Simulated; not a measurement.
**A self-consistent single point of ZnGa₂Te₄ (I-4, 7 atoms in the cell) with the unnamed code**

Method of the run: LDA (PW92), PAW files made with PBE (plane waves; the unnamed code).

The input file:

Unnamed-code input:
```yaml
crystal:
  lattice:
    - [-2.982209, 2.982209, 5.912809]
    - [2.982209, -2.982209, 5.912809]
    - [2.982209, 2.982209, -5.912809]
  atoms:
    - { symbol: Zn, position: [0.000000, 0.000000, 0.000000] }
    - { symbol: Ga, position: [0.500000, 0.500000, 0.000000] }
    - { symbol: Ga, position: [0.250000, 0.750000, 0.500000] }
    - { symbol: Te, position: [0.397510, 0.894360, 0.026970] }
    - { symbol: Te, position: [0.105640, 0.132610, 0.503150] }
    - { symbol: Te, position: [0.867390, 0.370540, 0.973030] }
    - { symbol: Te, position: [0.629460, 0.602490, 0.496850] }
basis:
  ecutwfc: 420.0
kpoints:
  mp_grid:
    grid: [3, 3, 3]
hamiltonian:
  xc: lda
  pseudopotentials:
    paw: { folder: ./paw }
    kind: paw
scf:
  occupations:
    method: fixed
output:
  forces: true
  eigenvalues: true
  stress: true
```

Output, abridged:

```
Pseudopotentials: kind: paw
Pseudopotential: Zn, paw, valence charge 12
Pseudopotential: Ga, paw, valence charge 13
Pseudopotential: Te, paw, valence charge 16
Crystal: 7 atoms, lattice volume = 210.344 Å³
Basis set: ecut = 420 eV, 4111 PW (Γ)
Bands: 62, of which v1, the nominal top of the filled ones, is band 51 counted from 1 (50 counted from 0)
Symmetry: 4 space group operations
Space group: I-4 (ITA 82), of the structure as read, at distance tolerance 5.9e-5 Å
k-points: 6 of 27 (time reversal used)
PAW frozen core: Zn, regenerated for the run's functional, and the local potential with it
PAW frozen core: Ga, regenerated for the run's functional, and the local potential with it
PAW frozen core: Te, regenerated for the run's functional, and the local potential with it
Initial density: superposition of atomic densities (chi_scale 0.1, normalization cell, long waves kept (reshape's long-wave potential 0.02 eV rms))
Initial wavefunctions: pseudopotential atomic-orbital guess
Eigensolver: davidson
Functional: x = slater, c = lda
SCF iter   1: F=—  HF=-37971.832019 eV  |F-HF|=—  |Δ(HF+E_count)|=         —  Δρ=2.91e-2  dr2=1.30e0  ethr=3.10e-3  ⟨swp⟩=4.8  Hψ=1211  notcnv=0  defer=54
all-band conjugate gradients solve this SCF's bands
preconditioner: auto → Resta (q_TF=auto, 2.418 Å⁻¹)
SCF iter   2: F=—  HF=-37971.567703 eV  |F-HF|=—  |Δ(HF+E_count)|=   2.64e-1  Δρ=1.44e-2  dr2=3.27e-1  ethr=1.28e-3  ⟨swp⟩=2.0  Hψ=545  notcnv=0  defer=54
SCF iter   3: F=—  HF=-37971.517437 eV  |F-HF|=—  |Δ(HF+E_count)|=   5.03e-2  Δρ=8.84e-3  dr2=9.41e-2  ethr=3.20e-4  ⟨swp⟩=2.0  Hψ=546  notcnv=0  defer=54
SCF iter   4: F=—  HF=-37971.470826 eV  |F-HF|=—  |Δ(HF+E_count)|=   4.66e-2  Δρ=1.94e-3  dr2=7.46e-3  ethr=9.22e-5  ⟨swp⟩=2.7  Hψ=467  notcnv=0  defer=54
SCF iter   5: F=—  HF=-37971.470358 eV  |F-HF|=—  |Δ(HF+E_count)|=   4.68e-4  Δρ=6.52e-4  dr2=8.34e-4  ethr=7.32e-6  ⟨swp⟩=2.0  Hψ=630  notcnv=0  defer=54
SCF iter   6: F=—  HF=-37971.470436 eV  |F-HF|=—  |Δ(HF+E_count)|=   7.73e-5  Δρ=2.01e-4  dr2=1.22e-4  ethr=8.18e-7  ⟨swp⟩=2.0  Hψ=547  notcnv=0  defer=54
SCF iter   7: F=—  HF=-37971.470395 eV  |F-HF|=—  |Δ(HF+E_count)|=   4.06e-5  Δρ=9.86e-5  dr2=1.72e-5  ethr=1.19e-7  ⟨swp⟩=2.0  Hψ=535  notcnv=0  defer=43
SCF iter   8: F=—  HF=-37971.470381 eV  |F-HF|=—  |Δ(HF+E_count)|=   1.39e-5  Δρ=1.76e-5  dr2=7.66e-7  ethr=1.69e-8  ⟨swp⟩=2.0  Hψ=519  notcnv=0  defer=25
SCF iter   9: F=—  HF=-37971.470382 eV  |F-HF|=—  |Δ(HF+E_count)|=   4.88e-7  Δρ=8.40e-6  dr2=1.06e-7  ethr=9.80e-11  ⟨swp⟩=16.3  Hψ=2332  notcnv=0
SCF iter  10: F=-37971.470382 eV  HF=-37971.470382 eV  |F-HF|=7.92e-8  |Δ(HF+E_count)|=   3.52e-8  Δρ=4.06e-6  dr2=2.87e-8  ethr=9.80e-11  ⟨swp⟩=5.2  Hψ=1312  notcnv=0
SCF 1 converged in 10 iterations: F = -37971.470382 eV  dr2 = 2.87e-8
SCF converged after 10 iterations
Free energy (F): -37971.470382 eV
Harris-Foulkes:  -37971.470382 eV  (|F-HF|=7.92e-8)
Internal energy: -37971.470382 eV  (E = F + TS)
E sigma→0 (E₀):  -37971.470382 eV
Fermi energy:    6.898419 eV
--- Per-component energies (eV) ---
  E_band       = -1271.779349
  E_kinetic    = 1065.754276
  E_local      = -12503.528380  (includes V_loc(G=0)·N_el)
  E_nonlocal   = 925.907341
  E_hartree    = 6326.757368
  E_xc         = -690.220395
  E_vxc        = -572.696199  (∫ρ·V_xc dr)
  E_paw        = -23734.015547  (= ΣΔE_a)
  E_vpaw       = -2840.731007  (= ΣTr[D̂ρ^β])
  E_aug_tail   = -0.000412  (compensation charges beyond the density's cutoff)
  E_ewald      = -9369.853309
  E_core_change = 7.728675  (= ΣΔE_core)
  E_smearing   = -0.000000  (= −TS)
  E_closure    = -0.000000  (closes the sum)
  Σ components = -37971.470382   (vs F -37971.470382, Δ=0.00e0)
--- Forces (eV/Å), atoms counted from 1 ---
  atom   1  Zn    -0.00000000     0.00000000     0.00000000
  atom   2  Ga     0.00000000     0.00000000     0.00000000
  atom   3  Ga     0.00000000     0.00000000     0.00000000
  atom   4  Te     0.11109851     0.01666358     0.03295151
  atom   5  Te     0.01666358    -0.11109851    -0.03295151
  atom   6  Te    -0.11109851    -0.01666358     0.03295151
  atom   7  Te    -0.01666358     0.11109851    -0.03295151
  max |Σ_I F_I| component: 1.04e-17 eV/Å
--- Stress (GPa, compression-positive) ---
       -1.260977       0.000000      -0.000000
       -0.000000      -1.260977       0.000000
       -0.000000       0.000000      -1.405637
  P = ⅓ Tr σ = -1.3092 GPa (-13.092 kbar)
  The stress holds the Pulay correction. Without it, at fixed plane waves, as pw.x and ABINIT print it: P = -1.3461 GPa
--- Band table (eV; the first three rows and the last of 6) ---
  k-point 0: bands = ["-29.4126", "-29.4119", "-29.4106", "-29.4106", "-29.4092", "-29.4087", "-29.4084", "-29.4084", "-29.3312", "-29.3304", "-29.3299", "-29.3299", "-29.3050", "-29.3045", "-29.3035", "-29.3035", "-29.2861", "-29.2853", "-29.2849", [...]
  k-point 1: bands = ["-29.4118", "-29.4114", "-29.4112", "-29.4109", "-29.4091", "-29.4089", "-29.4087", "-29.4084", "-29.3308", "-29.3305", "-29.3301", "-29.3300", "-29.3049", "-29.3043", "-29.3037", "-29.3036", "-29.2858", "-29.2853", "-29.2851", [...]
  k-point 2: bands = ["-29.4121", "-29.4116", "-29.4110", "-29.4108", "-29.4091", "-29.4087", "-29.4086", "-29.4084", "-29.3309", "-29.3303", "-29.3302", "-29.3300", "-29.3050", "-29.3042", "-29.3037", "-29.3035", "-29.2861", "-29.2853", "-29.2851", [...]
  k-point 5: bands = ["-29.4121", "-29.4118", "-29.4109", "-29.4108", "-29.4091", "-29.4087", "-29.4086", "-29.4083", "-29.3308", "-29.3304", "-29.3302", "-29.3300", "-29.3053", "-29.3038", "-29.3037", "-29.3036", "-29.2863", "-29.2852", "-29.2850", [...]
```

The run converged in 10 iterations.

The starting cell comes from a database of computed structures (which also holds hypothetical and non-ambient phases and stackings), without a prior relaxation at this level. Its lattice was rescaled by a random factor within 2.5 % of one. Spin-orbit coupling is off. The unnamed code's pressure includes its estimate of the finite-basis (Pulay) stress.
